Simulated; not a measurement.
Hops of point defects in spinel MgAl2O4, each between lowest sites run for its defect: PBE bands (plane waves to 420 eV, PAW, climbing-image NEB) beside r2SCAN single points (500 eV) at the PBE geometries. Static nuclei, no finite-size correction. The rows are a random draw from the bands that converged and passed our checks of state and shape. Saddle orders were checked for a part of the study's bands only and are not shown. Vacancies start on their lattice site; split forms were not set up. Charge states are imposed.

| Row | Defect | Route | Hop (Å) | Cell and PBE mesh | r2SCAN k-points | PBE barrier x (eV) | r2SCAN barrier y (eV) |
|---|---|---|---|---|---|---|---|
| 1 | interstitial Na, charge +1 | Na moves farthest | 2.90 | 56 sites, Γ | same mesh | 2.17 | 2.24 |
| 2 | interstitial Al, charge +3 | Mg moves farthest | 2.22 | 56 sites, Γ | same mesh | 0.85 | 0.86 |
| 3 | interstitial Li, charge +1 | Li moves farthest | 2.86 | 56 sites, Γ | same mesh | 0.51 | 0.51 |
| 4 | interstitial Cu, charge +1 | Cu moves farthest | 1.80 | 56 sites, Γ | same mesh | 0.20 | 0.19 |
| 5 | O vacancy, charge +2 | a nearby O jumps into the vacancy | 2.30 | 56 sites, Γ | same mesh | 1.61 | 1.60 |
| 6 | interstitial H, charge -1 | H moves farthest | 2.88 | 56 sites, Γ | same mesh | 0.44 | 0.49 |
| 7 | O vacancy, charge +2 | a nearby O jumps into the vacancy | 2.85 | 56 sites, Γ | same mesh | 0.96 | ? |

### Question
Fit a straight line y = a x + b to rows 1 to 6, predict row 7, and compare with the computed value.

### Answer
Means: x̄ = 0.963, ȳ = 0.982 eV. Sums: Sxx = 2.949, Sxy = 3.007 eV². So a = Sxy/Sxx = 1.020 and b = ȳ − a x̄ = 0.000 eV, with a scatter of 0.03 eV about the line. Row 7: 1.020 × 0.96 + 0.000 ≈ 0.98 eV. The computed r2SCAN value is 1.06 eV, +0.08 eV from the line, beyond the scatter. The line only summarises these rows of one host.
